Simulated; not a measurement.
Here is the system:

```yaml
crystal:
  lattice:
    - [-0.01353, 2.82444, 2.85020]
    - [2.82444, -0.01353, 2.85020]
    - [2.81091, 2.81091, 0.00000]
  atoms:
    - { symbol: Al, position: [0.00072, 0.00072, 0.99928] }
    - { symbol: As, position: [0.74928, 0.74928, 0.75072] }
```

The numbers are results of PBEsol with spin-orbit coupling, rigid bands (plane waves, PAW), not measurements. Condition of this run: uniaxial stress along [110] of 1 GPa (compression positive) (the target of the relaxation). Cell: cell and atoms relaxed with PBEsol, then loaded as said.

Question: Predict the hole conductivity mass (n e² τ/σ) of dilute holes at 300 K from the diagonal elements of σ along the cubic axes x, y and z.

Answer: 0.46 (x), 0.46 (y), 0.62 (z) mₑ. The axes x and y are not principal axes here: σ has a large xy element, and holes conduct far better along the stress axis [110] than at right angles to it in the xy plane.

Question: What conductivity effective mass do dilute electrons have at 300 K?

Answer: 0.37 (x), 0.37 (y), 0.27 (z) mₑ.

Question: And the band gap?

Answer: 1.19 eV at this level; semilocal functionals usually fall short of the measured gap.

Rigid bands, one relaxation time for all states, no polarons.
